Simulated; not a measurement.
BP under load (space group F-43m), PBEsol with spin-orbit coupling, rigid bands. Condition of this run: hydrostatic pressure 5 GPa (the target of the relaxation). Band gap 1.06 eV, N_c = 4.31e19 cm⁻³ and N_v = 2.55e19 cm⁻³ at 300 K, conductivity masses of 0.332 mₑ (electrons) and 0.426 mₑ (holes). Take k_BT = 0.02585 eV.

Problem. What thermal injection velocity √(2k_BT/πm) limits a ballistic channel?

Solution. 9.34e6 cm/s for electrons and 8.24e6 cm/s for holes, a ratio of √(m_h/m_e) = 1.13, for dilute carriers.

Problem. A film of it is 5 nm thick. Estimate the confinement energies in an infinite well.

Solution. ħ²π²/(2m t²) = 0.376 eV·nm²/(m/mₑ × t²) gives 45.3 meV for electrons and 35.3 meV for holes, so the gap would widen to about 1.14 eV. Finite barriers and nonparabolic bands lower this, and with several valleys or bands the heaviest mass along the normal sets the lowest level, not this average.

Problem. Find the intrinsic carrier density and the intrinsic Fermi level.

Solution. n_i = √(N_c N_v) exp(−E_g/2k_BT) = 3.32e19 × exp(−20.50) = 4.1e10 cm⁻³. The level lies (k_BT/2) ln(N_v/N_c) = -7 meV from mid-gap (positive towards the conduction band). Each 0.1 eV added to the gap lowers n_i by a factor of 6.9.

Rigid bands with the computed gap; masses take one relaxation time for all states.
